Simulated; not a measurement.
Most stable of the computed structures of the (0001) surface of wurtzite AlN (Al plane on top) against the chemical potentials. Δμ(H) counts from half an H2 molecule at 0 K; Δμ(Al) runs from -2.74 eV (N-rich) to 0 (Al-rich), a span set by the bulk's formation energy. Candidates: 2x2 Al adatom at T4; 2x2 N adatom at H3; 2x2 Al vacancy; 2x2 with 3 H on 4 top atoms; H on every top atom [spin, 1.0 μB a cell]. Reservoirs: Al: fcc Al, N: ½ N2(g). These are constructed structures in small cells; real faces may alloy, dewet or reconstruct in larger ones, and not all known structures of the face are among them. Slabs of about 13 Å with all that they carry, Fermi-Dirac smearing of 0.025 eV. Bottom of the slabs: H caps. Relaxed from the named starts with such symmetry as they have, on meshes of like density; energies extrapolated to zero smearing; no spin-orbit coupling, no U. Spin-polarised runs, if any, are marked in brackets, and their order is one that fits the cell; the others ran without spin.

The numbers are results of PBE (plane waves to 420 eV, PAW), not measurements.

```tsv
Δμ(H) (eV)	Δμ(Al) = -2.74 eV	Δμ(Al) = -2.05 eV	Δμ(Al) = -1.37 eV	Δμ(Al) = -0.68 eV	Δμ(Al) = 0.00 eV
-2.0	2x2 N adatom at H3	2x2 N adatom at H3	2x2 N adatom at H3	2x2 N adatom at H3	2x2 Al adatom at T4
-1.5	2x2 N adatom at H3	2x2 N adatom at H3	2x2 N adatom at H3	2x2 N adatom at H3	2x2 Al adatom at T4
-1.0	2x2 N adatom at H3	[?]	2x2 N adatom at H3	[?]	2x2 Al adatom at T4
-0.5	2x2 N adatom at H3	2x2 with 3 H on 4 top atoms	2x2 with 3 H on 4 top atoms	2x2 with 3 H on 4 top atoms	2x2 with 3 H on 4 top atoms
0.0	2x2 with 3 H on 4 top atoms	2x2 with 3 H on 4 top atoms	2x2 with 3 H on 4 top atoms	2x2 with 3 H on 4 top atoms	2x2 with 3 H on 4 top atoms
```

Complete the blanks.


- -1.0, Δμ(Al) = -2.05 eV: 2x2 N adatom at H3
- -1.0, Δμ(Al) = -0.68 eV: 2x2 with 3 H on 4 top atoms
